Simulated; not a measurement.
# Evanescent states of KNbO₃ (P4mm, 5 atoms a cell, 13.2 Å³ an atom, -4 GPa at this level) along the normal of (110)

Computed with r2SCAN (plane waves, PAW).

The gap is the functional's own, uncorrected, and κ follows it; spin-orbit coupling is left out.

Energies count from the valence-band top; κ is the least over a 8×6 mesh across the current.

```json
[
 {"E (eV)": "0.06", "κ (1/Å)": "0.121", "where": "off Γ"},
 {"E (eV)": "0.17", "κ (1/Å)": "0.206", "where": "off Γ"},
 {"E (eV)": "0.28", "κ (1/Å)": "0.224", "where": "Γ"},
 {"E (eV)": "0.39", "κ (1/Å)": "0.227", "where": "Γ"},
 {"E (eV)": "0.49", "κ (1/Å)": "0.228", "where": "Γ"},
 {"E (eV)": "0.60", "κ (1/Å)": "0.227", "where": "Γ"},
 {"E (eV)": "0.71", "κ (1/Å)": "0.226", "where": "Γ"},
 {"E (eV)": "0.82", "κ (1/Å)": "0.222", "where": "Γ"},
 {"E (eV)": "0.94", "κ (1/Å)": "0.218", "where": "Γ"},
 {"E (eV)": "1.04", "κ (1/Å)": "0.212", "where": "Γ"},
 {"E (eV)": "1.16", "κ (1/Å)": "0.204", "where": "Γ"},
 {"E (eV)": "1.26", "κ (1/Å)": "0.195", "where": "Γ"},
 {"E (eV)": "1.38", "κ (1/Å)": "0.183", "where": "Γ"},
 {"E (eV)": "1.49", "κ (1/Å)": "0.168", "where": "Γ"},
 {"E (eV)": "1.59", "κ (1/Å)": "0.149", "where": "Γ"},
 {"E (eV)": "1.71", "κ (1/Å)": "0.126", "where": "Γ"},
 {"E (eV)": "1.81", "κ (1/Å)": "0.092", "where": "Γ"},
 {"E (eV)": "1.93", "κ (1/Å)": "0.017", "where": "Γ"}
]
```

How thick must the barrier be to attenuate the transmission by 10^8 when the electrodes' Fermi level lies at 0.49 eV, and what attenuation does that film give at 0.28 eV?

d = 8 ln 10 / (2 × 0.228) = 40.4 Å. At 0.28 eV it gives 8 × 0.224/0.228 = 7.9 decades.
